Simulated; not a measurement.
System: Al-vacancy pair (Al on one host Cu site, one Cu site vacant) in fcc Cu (neutral cell). The step: Al and the vacancy change places (Al-vacancy distance between ideal sites 2.57 Å throughout); the atom moves 2.47 Å along (0.00, 0.48, 0.48) of the unit cell; the moving atom starts with neighbours 4 Cu at 2.54, 2 Cu at 2.57, 4 Cu at 2.59, Cu at 2.61 Å and ends with 4 Cu at 2.54, 2 Cu at 2.57, 4 Cu at 2.59, Cu at 2.61 Å. DFT values are from the program (plane-wave PAW, 420 eV unless said) in a cell of 32 host sites, spin-restricted, static, with no finite-size correction. Forms of the defect that were not tried may lie lower. The two ends of the step are equivalent and equal in energy. For the PBE band: the saddle point's order was not checked, and it lies on a symmetry element of the cell, where a band can be held.

| Level | Forward barrier (eV) | Cost of the band or of the saddle's single point |
|---|---|---|
| CHGNet universal potential (has no charge state), its own band | 0.57 | - |
| PBE, a 2×2×2 k-point mesh shifted by half a step, band relaxed | 0.59 | about 25 core-minutes (a rough figure) |
| PBE, a 4×4×4 k-point mesh shifted by half a step, same geometries | 0.59 | very roughly 9 core-minutes |
| r2SCAN at 500 eV, a 2×2×2 k-point mesh shifted by half a step, same geometries | (withheld) | very roughly 4 core-minutes |

Fill in the missing entries.


- r2SCAN at 500 eV, a 2×2×2 k-point mesh shifted by half a step, same geometries, Forward barrier (eV): 0.62

The program is a first-principles code.
